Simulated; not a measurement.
A structure of (MgS)6/(ZnS)6 zinc blende (001) superlattice on Si (MgS held in this type, which need not be the stable form) off equilibrium:

```yaml
crystal:
  lattice:
    - [3.86904, 0.00000, 0.00000]
    - [0.00000, 3.86904, 0.00000]
    - [0.00000, 0.00000, 33.87458]
  atoms:
    - { symbol: Mg, position: [0.00000, 0.00000, 0.00000] }
    - { symbol: S, position: [0.50000, 0.00000, 0.04323] }
    - { symbol: Mg, position: [0.50000, 0.50000, 0.08647] }
    - { symbol: S, position: [0.00000, 0.50000, 0.12970] }
    - { symbol: Mg, position: [0.00000, 0.00000, 0.17294] }
    - { symbol: S, position: [0.50000, 0.00000, 0.21617] }
    - { symbol: Mg, position: [0.50000, 0.50000, 0.25941] }
    - { symbol: S, position: [0.00000, 0.50000, 0.30264] }
    - { symbol: Mg, position: [0.00000, 0.00000, 0.34587] }
    - { symbol: S, position: [0.50000, 0.00000, 0.38911] }
    - { symbol: Mg, position: [0.50000, 0.50000, 0.43234] }
    - { symbol: S, position: [0.00000, 0.50000, 0.47558] }
    - { symbol: Zn, position: [0.00000, 0.00000, 0.51568] }
    - { symbol: S, position: [0.50000, 0.00000, 0.55577] }
    - { symbol: Zn, position: [0.50000, 0.50000, 0.59587] }
    - { symbol: S, position: [0.00000, 0.50000, 0.63597] }
    - { symbol: Zn, position: [0.00000, 0.00000, 0.67607] }
    - { symbol: S, position: [0.50000, 0.00000, 0.71617] }
    - { symbol: Zn, position: [0.50000, 0.50000, 0.75627] }
    - { symbol: S, position: [0.00000, 0.50000, 0.79637] }
    - { symbol: Zn, position: [0.00000, 0.00000, 0.83647] }
    - { symbol: S, position: [0.50000, 0.00000, 0.87657] }
    - { symbol: Zn, position: [0.50000, 0.50000, 0.91667] }
    - { symbol: S, position: [0.00000, 0.50000, 0.95677] }
```

These are PBE (plane waves to 420 eV, PAW) values and carry that method's errors. No spin–orbit coupling. Its k-point mesh 6×6×1, Fermi–Dirac width 0.01 eV.

Question: What forces act on the atoms (eV/Å, in the order given), and what is the pressure?

Answer: 
```json
[
 {"atom": "Mg1", "Fx": "0.000", "Fy": "0.000", "Fz": "-0.031"},
 {"atom": "S2", "Fx": "0.000", "Fy": "0.000", "Fz": "-0.005"},
 {"atom": "Mg3", "Fx": "0.000", "Fy": "0.000", "Fz": "0.000"},
 {"atom": "S4", "Fx": "0.000", "Fy": "0.000", "Fz": "0.000"},
 {"atom": "Mg5", "Fx": "0.000", "Fy": "0.000", "Fz": "0.000"},
 {"atom": "S6", "Fx": "0.000", "Fy": "0.000", "Fz": "0.000"},
 {"atom": "Mg7", "Fx": "0.000", "Fy": "0.000", "Fz": "0.000"},
 {"atom": "S8", "Fx": "0.000", "Fy": "0.000", "Fz": "0.000"},
 {"atom": "Mg9", "Fx": "0.000", "Fy": "0.000", "Fz": "0.000"},
 {"atom": "S10", "Fx": "0.000", "Fy": "0.000", "Fz": "0.005"},
 {"atom": "Mg11", "Fx": "0.000", "Fy": "0.000", "Fz": "0.031"},
 {"atom": "S12", "Fx": "0.000", "Fy": "0.000", "Fz": "0.165"},
 {"atom": "Zn13", "Fx": "0.000", "Fy": "0.000", "Fz": "0.019"},
 {"atom": "S14", "Fx": "0.000", "Fy": "0.000", "Fz": "0.010"},
 {"atom": "Zn15", "Fx": "0.000", "Fy": "0.000", "Fz": "-0.003"},
 {"atom": "S16", "Fx": "0.000", "Fy": "0.000", "Fz": "0.000"},
 {"atom": "Zn17", "Fx": "0.000", "Fy": "0.000", "Fz": "0.000"},
 {"atom": "S18", "Fx": "0.000", "Fy": "0.000", "Fz": "0.000"},
 {"atom": "Zn19", "Fx": "0.000", "Fy": "0.000", "Fz": "0.000"},
 {"atom": "S20", "Fx": "0.000", "Fy": "0.000", "Fz": "0.000"},
 {"atom": "Zn21", "Fx": "0.000", "Fy": "0.000", "Fz": "0.003"},
 {"atom": "S22", "Fx": "0.000", "Fy": "0.000", "Fz": "-0.010"},
 {"atom": "Zn23", "Fx": "0.000", "Fy": "0.000", "Fz": "-0.019"},
 {"atom": "S24", "Fx": "0.000", "Fy": "0.000", "Fz": "-0.165"}
]
```

Pressure: 1.36 GPa.
